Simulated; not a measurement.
Li2O2 (P6_3/mmc), r2SCAN, rigid bands. Condition of this run: functional r2SCAN on the same cell. Band gap 2.91 eV, N_c = 4.14e19 cm⁻³ and N_v = 8.43e20 cm⁻³ at 300 K, conductivity masses along y (a = (3.12, 0.00, 0.00) Å; b = (-1.56, 2.70, 0.00) Å; c = (0.00, 0.00, 7.56) Å) of 2.59 mₑ (electrons) and 4.38 mₑ (holes). Take k_BT = 0.02585 eV.

Q: A film of it is 3 nm thick, with its normal along the direction named. Estimate the confinement energies in an infinite well.

A: ħ²π²/(2m t²) = 0.376 eV·nm²/(m/mₑ × t²) gives 16.1 meV for electrons and 9.54 meV for holes, so the gap would widen to about 2.94 eV. Finite barriers and nonparabolic bands lower this, and with several valleys or bands the heaviest mass along the normal sets the lowest level, not this average.

Q: What thermal injection velocity √(2k_BT/πm) limits a ballistic channel along the direction named?

A: 3.34e6 cm/s for electrons and 2.57e6 cm/s for holes, a ratio of √(m_h/m_e) = 1.30, for dilute carriers.

Q: Find the intrinsic carrier density and the intrinsic Fermi level.

A: n_i = √(N_c N_v) exp(−E_g/2k_BT) = 1.87e20 × exp(−56.28) = 6.7e-5 cm⁻³. The level lies (k_BT/2) ln(N_v/N_c) = 39 meV from mid-gap (positive towards the conduction band). Each 0.1 eV added to the gap lowers n_i by a factor of 6.9.

Rigid bands with the computed gap; masses take one relaxation time for all states. Spin-orbit coupling is left out. Geometry: cell and atoms relaxed with PBEsol.

Formula and space group known from diffraction (Crystallography Open Database), not checked to be the room-temperature form: Li2O2 (P6_3/mmc).
